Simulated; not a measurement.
Electronic density of states of amorphous In24O37Li2, density 6.38 g/cm³, on a 2×2×2 Γ-centred mesh with a Gaussian width of 0.1 eV; energies count from the Fermi level, whose place inside the gap is arbitrary. Cell and mesh are small, so fine structure isn't converged. Method: PBE, scalar-relativistic without spin-orbit coupling (plane waves to 420 eV, PAW). Sampling: a 2×2×2 Γ-centred mesh; Fermi-Dirac width 0.02 eV; no spin polarisation. At PBE the levels at the filled edge of the gap are localised (band-tail or defect states), and the nearest spread-out levels lie 0.8 eV apart at the zone centre.

Preparation: random packing, a CHGNet melt and quench, and a DFT relaxation. O atoms were pushed apart under 1.9 Å during the dynamics, to hinder bonds among them. The hot cell started wider than the set density and was brought back towards it in steps. It is the lowest in DFT energy of 2 quenches. It is a model cell: composition and starting density were chosen by hand, and all elements were melted together. No dispersion term was used. Its density started from a set value of 6.38 and ended at 6.38 g/cm³. The quench (nominally 280 K/ps over its main leg) was far faster than any real one, so the model tends to hold more defects than a real film. A cell of this size samples the disorder only roughly. The volume was held where the preparation left it and the shape relaxed, at a PBE pressure of 1.4 GPa. Stress components on the final sampling reach 1.5 GPa.

```csv
E - EF (eV),states/(eV atom)
-12.00,0.72
-11.90,0.65
-11.80,0.57
-11.70,0.48
-11.60,0.31
-11.50,0.09
-11.40,0.01
-11.30,0.00
-11.20,0.00
-11.10,0.00
-11.00,0.00
-10.90,0.00
-10.80,0.00
-10.70,0.00
-10.60,0.00
-10.50,0.00
-10.40,0.00
-10.30,0.00
-10.20,0.00
-10.10,0.00
-10.00,0.00
-9.90,0.00
-9.80,0.00
-9.70,0.00
-9.60,0.00
-9.50,0.00
-9.40,0.00
-9.30,0.00
-9.20,0.00
-9.10,0.00
-9.00,0.00
-8.90,0.00
-8.80,0.00
-8.70,0.00
-8.60,0.00
-8.50,0.00
-8.40,0.00
-8.30,0.00
-8.20,0.00
-8.10,0.00
-8.00,0.00
-7.90,0.00
-7.80,0.00
-7.70,0.00
-7.60,0.00
-7.50,0.00
-7.40,0.00
-7.30,0.00
-7.20,0.00
-7.10,0.00
-7.00,0.00
-6.90,0.00
-6.80,0.00
-6.70,0.00
-6.60,0.00
-6.50,0.00
-6.40,0.00
-6.30,0.00
-6.20,0.00
-6.10,0.01
-6.00,0.08
-5.90,0.24
-5.80,0.39
-5.70,0.43
-5.60,0.47
-5.50,0.43
-5.40,0.39
-5.30,0.40
-5.20,0.43
-5.10,0.46
-5.00,0.44
-4.90,0.43
-4.80,0.44
-4.70,0.39
-4.60,0.40
-4.50,0.37
-4.40,0.27
-4.30,0.23
-4.20,0.26
-4.10,0.38
-4.00,0.49
-3.90,0.52
-3.80,0.56
-3.70,0.58
-3.60,0.63
-3.50,0.60
-3.40,0.50
-3.30,0.53
-3.20,0.56
-3.10,0.55
-3.00,0.59
-2.90,0.66
-2.80,0.69
-2.70,0.70
-2.60,0.69
-2.50,0.68
-2.40,0.72
-2.30,0.67
-2.20,0.71
-2.10,0.82
-2.00,0.81
-1.90,0.84
-1.80,0.90
-1.70,0.92
-1.60,0.93
-1.50,0.92
-1.40,0.91
-1.30,0.99
-1.20,1.04
-1.10,1.03
-1.00,1.09
-0.90,1.04
-0.80,1.01
-0.70,0.92
-0.60,0.76
-0.50,0.60
-0.40,0.40
-0.30,0.25
-0.20,0.09
-0.10,0.01
0.00,0.00
0.10,0.00
0.20,0.02
0.30,0.02
0.40,0.00
0.50,0.00
0.60,0.00
0.70,0.00
0.80,0.00
0.90,0.00
1.00,0.00
1.10,0.00
1.20,0.00
1.30,0.00
1.40,0.03
1.50,0.07
1.60,0.08
1.70,0.05
1.80,0.01
1.90,0.00
2.00,0.03
2.10,0.06
2.20,0.09
2.30,0.10
2.40,0.10
2.50,0.10
2.60,0.05
2.70,0.05
2.80,0.04
2.90,0.05
3.00,0.06
3.10,0.08
3.20,0.09
3.30,0.10
3.40,0.16
3.50,0.18
3.60,0.16
3.70,0.21
3.80,0.24
3.90,0.23
4.00,0.22
4.10,0.23
4.20,0.25
4.30,0.29
4.40,0.27
4.50,0.25
4.60,0.33
4.70,0.39
4.80,0.33
4.90,0.28
5.00,0.31
5.10,0.36
5.20,0.32
5.30,0.31
5.40,0.33
5.50,0.35
5.60,0.31
5.70,0.25
5.80,0.21
5.90,0.23
6.00,0.25
6.10,0.24
6.20,0.25
6.30,0.29
6.40,0.31
6.50,0.30
6.60,0.31
6.70,0.31
6.80,0.29
6.90,0.31
7.00,0.33
7.10,0.30
7.20,0.30
7.30,0.31
7.40,0.29
7.50,0.29
```

The level gap on this mesh is 0.51 eV; the broadening fills part of it in the curve. The small peak at 0.2 to 0.3 eV is the bottom of the conduction band, sampled at the zone centre alone. The empty stretch between it and the states from 1.4 eV comes from the coarse mesh and is no second gap: the band rises steeply between the mesh points.
